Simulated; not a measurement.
Starting structure for the (100) surface of monoclinic ZrO2 in its 1x1 cell (cut with top plane 2 O, bottom plane 2 O), outermost plane spacing 1.08 Å in the ideal cut.

```yaml
crystal:
  lattice:
    - [5.24177, 0.00000, 0.00000]
    - [0.00000, 5.37884, 0.00000]
    - [0.00000, 0.00000, 31.00000]
  atoms:
    - { symbol: O, position: [0.17374, 0.83958, 0.26319] }
    - { symbol: O, position: [0.32626, 0.33958, 0.26319] }
    - { symbol: Zr, position: [0.04378, 0.16534, 0.29798] }
    - { symbol: Zr, position: [0.45622, 0.66534, 0.29798] }
    - { symbol: O, position: [0.74325, 0.90239, 0.32690] }
    - { symbol: O, position: [0.75675, 0.40239, 0.32690] }
    - { symbol: O, position: [0.24325, 0.43555, 0.34307] }
    - { symbol: O, position: [0.25675, 0.93555, 0.34307] }
    - { symbol: Zr, position: [0.54378, 0.17260, 0.37199] }
    - { symbol: Zr, position: [0.95622, 0.67260, 0.37199] }
    - { symbol: O, position: [0.67374, 0.49836, 0.40677] }
    - { symbol: O, position: [0.82626, 0.99836, 0.40677] }
    - { symbol: O, position: [0.17374, 0.67751, 0.42821] }
    - { symbol: O, position: [0.32626, 0.17751, 0.42821] }
    - { symbol: Zr, position: [0.04378, 0.00328, 0.46300] }
    - { symbol: Zr, position: [0.45622, 0.50328, 0.46300] }
    - { symbol: O, position: [0.74325, 0.74033, 0.49191] }
    - { symbol: O, position: [0.75675, 0.24033, 0.49191] }
    - { symbol: O, position: [0.24325, 0.27348, 0.50809] }
    - { symbol: O, position: [0.25675, 0.77348, 0.50809] }
    - { symbol: Zr, position: [0.54378, 0.01053, 0.53700] }
    - { symbol: Zr, position: [0.95622, 0.51053, 0.53700] }
    - { symbol: O, position: [0.67374, 0.33630, 0.57179] }
    - { symbol: O, position: [0.82626, 0.83630, 0.57179] }
    - { symbol: O, position: [0.17374, 0.51545, 0.59323] }
    - { symbol: O, position: [0.32626, 0.01545, 0.59323] }
    - { symbol: Zr, position: [0.04378, 0.84122, 0.62801] }
    - { symbol: Zr, position: [0.45622, 0.34122, 0.62801] }
    - { symbol: O, position: [0.74325, 0.57826, 0.65693] }
    - { symbol: O, position: [0.75675, 0.07826, 0.65693] }
    - { symbol: O, position: [0.24325, 0.11142, 0.67310] }
    - { symbol: O, position: [0.25675, 0.61142, 0.67310] }
    - { symbol: Zr, position: [0.54378, 0.84847, 0.70202] }
    - { symbol: Zr, position: [0.95622, 0.34847, 0.70202] }
    - { symbol: O, position: [0.67374, 0.17424, 0.73681] }
    - { symbol: O, position: [0.82626, 0.67424, 0.73681] }
```

Calculation: PBE (plane waves to 420 eV, PAW).

Set-up: 36 atoms, O24Zr12, 14.7 Å thick at the start; mesh 5x5x1; 0.025 eV smearing; dipole correction on; all atoms relaxed; start symmetry kept, larger cells not searched; no spin, no spin-orbit, no U.

Which atoms move most when this structure relaxes, how far, and what energy is gained?

the energy falls by 1.75 eV. Moves over a fifth of the largest (Å, atoms counted from 1):

```tsv
atom	Δx	Δy	Δz
O1	0.11	0.18	0.08
O2	-0.11	0.18	0.08
O35	0.11	-0.18	-0.08
O36	-0.11	-0.18	-0.08
Zr3	0.15	0.00	0.06
Zr4	-0.15	0.00	0.06
Zr33	0.15	0.00	-0.06
Zr34	-0.15	0.00	-0.06
O7	0.00	0.02	0.11
O8	0.00	0.02	0.11
O29	0.00	-0.02	-0.11
O30	0.00	-0.02	-0.11
O5	-0.01	-0.01	-0.07
O6	0.01	-0.01	-0.07
O31	-0.01	0.01	0.07
O32	0.01	0.01	0.07
Zr9	0.05	0.01	0.00
Zr10	-0.05	0.01	0.00
Zr27	0.05	-0.01	0.00
Zr28	-0.05	-0.01	0.00
```

Path of the relaxation:

| step | E − E_final (eV) | largest force component (eV/Å) |
|---|---|---|
| 1 | 1.746 | 3.824 |
| 2 | 0.302 | 0.754 |
| 3 | 0.081 | 0.229 |
| 4 | 0.027 | 0.527 |
| 5 | 0.001 | 0.039 |
| 6 | 0.000 | 0.017 |
